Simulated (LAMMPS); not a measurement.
Surface tension of liquid Al over temperature.

Level of theory: classical MD, pair style meam, file MoCoNiVFeAlCr_2nn.meam; code LAMMPS.

| T (K) | surface tension | excess energy |
|---|---|---|
| 930 | 0.46 ± 0.02 N/m | 0.61 J/m² |
| 1070 | 0.44 ± 0.01 N/m | 0.60 J/m² |
| 1260 | 0.410 ± 0.008 N/m | 0.66 J/m² |

The potential was made for high-entropy alloys, not for pure liquid Al, and its surface tensions are far below the measured ones. Uncertainties are statistical and leave out this error.
